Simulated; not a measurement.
System: Ba vacancy in cubic BaSnO3 (charge state -2). Level of theory: PBE, PAW (plane waves to 420 eV).

Settings: 60 host sites, the relaxed PBE lattice, one k-point at (0.250, 0.250, 0.250), smearing 0.05 eV, spin-restricted, no image-charge correction. No zero-point or tunnelling terms. Spin-orbit coupling is left out. PBE gaps are too small, and in this host the defect's levels may merge with the bands. The host phase is not the lowest at 0 K, so the defect can set off distortions of the whole cell. The charge state is imposed; whether it is stable for some Fermi level was not computed. Forms of the defect that were not tried may lie lower.

Barriers: single points on a 2×2×2 k-point mesh shifted by half a step at the bands' geometries.

The step: a nearby Ba atom hops onto the vacant site. Atoms about the jump, Cartesian Å from the middle of the jump, before and after:

```csv
atom,x0,y0,z0,x1,y1,z1
Ba1,0.00,0.00,2.04,0.00,0.00,-2.04
O2,-2.13,0.00,0.10,-2.13,0.00,-0.11
O3,2.13,0.00,0.10,2.13,0.00,-0.10
O4,0.00,2.23,0.08,0.00,2.23,-0.08
O5,0.00,-2.23,0.09,0.00,-2.23,-0.09
Sn6,-2.06,2.06,-0.03,-2.06,2.06,0.03
Sn7,2.06,-2.06,-0.03,2.06,-2.06,0.03
Sn8,-2.06,-2.07,-0.03,-2.06,-2.07,0.03
Sn9,2.06,2.07,-0.03,2.06,2.06,0.03
```

Problem. Predict the transition state.

Solution. 
```
atom      x      y      z
----  -----  -----  -----
Ba1    0.00   0.00  -0.01
O2    -2.44  -0.01  -0.01
O3     2.44   0.00  -0.01
O4     0.00   2.44  -0.01
O5     0.00  -2.45  -0.01
Sn6   -2.17   2.17  -0.01
Sn7    2.17  -2.17  -0.01
Sn8   -2.17  -2.18  -0.01
Sn9    2.17   2.17  -0.01
```
It lies 4.19 eV above the start and 4.19 eV above the end. The saddle point's order was not checked, and it lies on a symmetry element of the cell, where a band can be held.
